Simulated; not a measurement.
Functionals compared on a constructed model of the (111) surface of silicon, full P adlayer on top sites (bottom of the slab: 1 H on 1 bottom site), in the program (plane waves, PAW). The structure was relaxed with PBE; the other rows are single points on it. Cutoff 420 eV (500 eV for r2SCAN).

Slab: 10 atoms, 14.0 Å thick at the start with caps and adatoms; k 8x8x1, smearing 0.025 eV, dipole-corrected; 2 atoms held, the rest relaxed; held to the start's symmetry, so lower structures may exist; no spin (in PBE a spin-polarised start ends no clearly lower), no spin-orbit, no U. The slab shows no gap on its mesh. It is one candidate, not shown to be the stable structure of the face. These notes are the PBE run's.

```tsv
functional	work function of the top face (eV)	rough cost of the single point
PBE	5.65	–
r2SCAN	5.82	roughly 25 core-seconds
```

The program is a first-principles code.
